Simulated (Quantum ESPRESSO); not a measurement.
# Worked example: self-consistent single point of CoF3 (P-1, 8 atoms in the cell) in Quantum ESPRESSO

Level of theory: PBEsol, GBRV 1.5 ultrasoft (PBESOL) pseudopotentials (plane waves; Quantum ESPRESSO).

Input:

```fortran
&control
 calculation = 'scf'
 outdir = './tmp/'
 pseudo_dir = './'
 tprnfor = .true.
 tstress = .true.
/
&system
 ibrav = 0
 nat = 8
 ntyp = 3
 ecutwfc = 50
 ecutrho = 400
 occupations = 'smearing'
 smearing = 'methfessel-paxton'
 degauss = 0.0099958
 nspin = 2
 starting_magnetization(1) = 0.176
/
&electrons
 conv_thr = 1.0d-10
 mixing_beta = 0.3
/
ATOMIC_SPECIES
Co1   58.9332  co_pbesol_v1.2.uspp.F.UPF
Co2   58.9332  co_pbesol_v1.2.uspp.F.UPF
F     18.9984  f_pbesol_v1.4.uspp.F.UPF
CELL_PARAMETERS angstrom
   4.7632300000     0.0000000000     0.0000000000
   2.3408010000     4.1786380000     0.0000000000
   2.3614090000     1.3545260000     4.3702220000
ATOMIC_POSITIONS crystal
Co1   0.0000000000    0.0000000000    0.0000000000
Co2   0.5000000000    0.5000000000    0.5000000000
F     0.2503100000    0.8762800000    0.2607800000
F     0.7496900000    0.1237200000    0.7392200000
F     0.6052100000    0.2563200000    0.2544200000
F     0.3947900000    0.7436800000    0.7455800000
F     0.8798000000    0.6151500000    0.2491400000
F     0.1202000000    0.3848500000    0.7508600000
K_POINTS automatic
5 5 4  0 0 0
```

The program printed (abridged):

```
     Message from routine setup:
     using ibrav=0 with symmetry is DISCOURAGED, use correct ibrav instead
     G-vector sticks info
     --------------------
     sticks:   dense  smooth     PW     G-vecs:    dense   smooth      PW
     Sum        2259    1139    343                79295    28007    4597

     bravais-lattice index     =            0
     lattice parameter (alat)  =       9.0012  a.u.
     unit-cell volume          =     586.9977 (a.u.)^3
     number of atoms/cell      =            8
     number of atomic types    =            3
     number of electrons       =        76.00
     number of Kohn-Sham states=           46
     kinetic-energy cutoff     =      50.0000  Ry
     charge density cutoff     =     400.0000  Ry
     scf convergence threshold =      1.0E-10
     mixing beta               =       0.3000
     number of iterations used =            8  plain     mixing
     Exchange-correlation= SLA  PW   PSX  PSC
                           (   1   4  10   8   0   0   0)

     crystal axes: (cart. coord. in units of alat)
               a(1) = (   1.000000   0.000000   0.000000 )
               a(2) = (   0.491431   0.877270   0.000000 )
               a(3) = (   0.495758   0.284371   0.917491 )

     reciprocal axes: (cart. coord. in units 2 pi/alat)
               b(1) = (  1.000000 -0.560183 -0.366715 )
               b(2) = (  0.000000  1.139900 -0.353306 )
               b(3) = (  0.000000  0.000000  1.089929 )

     ./co_pbesol_v1.2.uspp.F.UPF
     Pseudo is Ultrasoft + core correction, Zval = 17.0
     Using radial grid of  863 points,  6 beta functions with:
     Q(r) pseudized with  8 coefficients,  rinner =    1.200   1.200   1.200
                                                       1.200   1.200

     ./co_pbesol_v1.2.uspp.F.UPF
     Pseudo is Ultrasoft + core correction, Zval = 17.0
     Using radial grid of  863 points,  6 beta functions with:
     Q(r) pseudized with  8 coefficients,  rinner =    1.200   1.200   1.200
                                                       1.200   1.200

     ./f_pbesol_v1.4.uspp.F.UPF
     Pseudo is Ultrasoft, Zval =  7.0
     Using radial grid of  799 points,  4 beta functions with:
     Q(r) pseudized with  8 coefficients,  rinner =    0.950   0.950   0.950

     atomic species   valence    mass     pseudopotential
     Co1              17.00    58.93320     Co( 1.00)
     Co2              17.00    58.93320     Co( 1.00)
     F                 7.00    18.99840     F ( 1.00)

     Starting magnetic structure
     atomic species   magnetization
     Co1             0.176
     Co2             0.000
     F               0.000

      2 Sym. Ops., with inversion, found

   Cartesian axes

     site n.     atom                  positions (alat units)
         1        Co1    tau(   1) = (   0.0000000   0.0000000   0.0000000  )
         2        Co2    tau(   2) = (   0.9935947   0.5808206   0.4587456  )
         3        F      tau(   3) = (   0.8102253   0.8428924   0.2392634  )
         4        F      tau(   4) = (   1.1769641   0.3187488   0.6782279  )
         5        F      tau(   5) = (   0.8573044   0.2972116   0.2334281  )
         6        F      tau(   6) = (   1.1298849   0.8644296   0.6840632  )
         7        F      tau(   7) = (   1.3056172   0.6105008   0.2285838  )
         8        F      tau(   8) = (   0.6815722   0.5511403   0.6889075  )

     number of k points=    51  Methfessel-Paxton smearing, width (Ry)=  0.0100
                       cart. coord. in units 2pi/alat
        k(    1) = (   0.0000000   0.0000000   0.0000000), wk =   0.0100000
        k(    2) = (   0.0000000   0.0000000   0.2724822), wk =   0.0200000
        k(    3) = (   0.0000000   0.0000000  -0.5449643), wk =   0.0100000
   [... 48 lines left out ...]

     Dense  grid:    79295 G-vectors     FFT dimensions: (  60,  60,  64)

     Smooth grid:    28007 G-vectors     FFT dimensions: (  45,  45,  45)

     Initial potential from superposition of free atoms

     starting charge      74.0000, renormalised to      76.0000

     Self-consistent Calculation

     iteration #  1     ecut=    50.00 Ry     beta= 0.30
     Davidson diagonalization with overlap
     ethr =  1.00E-02,  avg # of iterations =  3.3

     total energy              =    -886.76791465 Ry
     estimated scf accuracy    <       4.38948931 Ry

     total magnetization       =     4.02 Bohr mag/cell
     absolute magnetization    =     4.06 Bohr mag/cell

     iteration #  2     ecut=    50.00 Ry     beta= 0.30
     Davidson diagonalization with overlap
     ethr =  5.78E-03,  avg # of iterations =  2.0

     total energy              =    -886.93972944 Ry
     estimated scf accuracy    <       3.52973535 Ry

     total magnetization       =     2.03 Bohr mag/cell
     absolute magnetization    =     2.13 Bohr mag/cell

     iteration #  3     ecut=    50.00 Ry     beta= 0.30
     Davidson diagonalization with overlap
     ethr =  4.64E-03,  avg # of iterations =  1.9

     total energy              =    -887.10867296 Ry
     estimated scf accuracy    <      21.38433573 Ry

     total magnetization       =     2.00 Bohr mag/cell
     absolute magnetization    =     2.41 Bohr mag/cell

   [... 15 blocks of this kind left out ...]

     iteration # 19     ecut=    50.00 Ry     beta= 0.30
     Davidson diagonalization with overlap
     ethr =  8.56E-13,  avg # of iterations =  1.2

     total energy              =    -887.71286948 Ry
     estimated scf accuracy    <          1.1E-10 Ry

     total magnetization       =     4.00 Bohr mag/cell
     absolute magnetization    =     4.09 Bohr mag/cell

     iteration # 20     ecut=    50.00 Ry     beta= 0.30
     Davidson diagonalization with overlap
     ethr =  1.41E-13,  avg # of iterations =  1.5

     Magnetic moment per site  (integrated on atomic sphere of radius R)
     atom   1 (R=0.164)  charge= 13.9041  magn=  2.7744
     atom   2 (R=0.160)  charge= 13.8262  magn=  0.3455
     atom   3 (R=0.160)  charge=  6.1609  magn=  0.1090
     atom   4 (R=0.160)  charge=  6.1609  magn=  0.1090
     atom   5 (R=0.160)  charge=  6.1576  magn=  0.1073
     atom   6 (R=0.160)  charge=  6.1576  magn=  0.1073
     atom   7 (R=0.160)  charge=  6.1620  magn=  0.1108
     atom   8 (R=0.160)  charge=  6.1620  magn=  0.1108

     End of self-consistent calculation

     Number of k-points >= 100: set verbosity='high' to print the bands.

     the Fermi energy is     5.1423 ev

!    total energy              =    -887.71286948 Ry
     estimated scf accuracy    <          3.0E-11 Ry
     smearing contrib. (-TS)   =      -0.00024617 Ry
     internal energy E=F+TS    =    -887.71262331 Ry

     The total energy is F=E-TS. E is the sum of the following terms:
     one-electron contribution =    -630.13366722 Ry
     hartree contribution      =     348.40302780 Ry
     xc contribution           =    -119.45354290 Ry
     ewald contribution        =    -486.52844099 Ry

     total magnetization       =     4.00 Bohr mag/cell
     absolute magnetization    =     4.09 Bohr mag/cell

     convergence has been achieved in  20 iterations

     Forces acting on atoms (cartesian axes, Ry/au):

     atom    1 type  1   force =     0.00000000    0.00000000    0.00000000
     atom    2 type  2   force =     0.00000000    0.00000000    0.00000000
     atom    3 type  3   force =     0.00960434   -0.00836596    0.00790997
     atom    4 type  3   force =    -0.00960434    0.00836596   -0.00790997
     atom    5 type  3   force =     0.00573860    0.00840956    0.00699742
     atom    6 type  3   force =    -0.00573860   -0.00840956   -0.00699742
     atom    7 type  3   force =    -0.01608731   -0.00479353    0.01239441
     atom    8 type  3   force =     0.01608731    0.00479353   -0.01239441

     Total force =     0.040319     Total SCF correction =     0.000008

          total   stress  (Ry/bohr**3)                   (kbar)     P=      -17.71
  -0.00008455   0.00004388   0.00000672          -12.44        6.46        0.99
   0.00004388  -0.00011218  -0.00001480            6.46      -16.50       -2.18
   0.00000672  -0.00001480  -0.00016441            0.99       -2.18      -24.19

   JOB DONE.
```

The run converged in 20 iterations.

The starting cell comes from a database of computed structures (which also holds hypothetical and non-ambient phases and stackings), without a prior relaxation at this level. Only Co1 was given a starting moment, and the run ended in a mixed-spin state: about 2.8 μB on Co1 and 0.3 μB on Co2. Real CoF3 is rhombohedral and antiferromagnetic, with high-spin Co on every site. That order was not tried here, so the energy, forces and stress belong to the mixed-spin state and not to the known ground state.

Cost on one core of a shared machine: roughly 7 min.
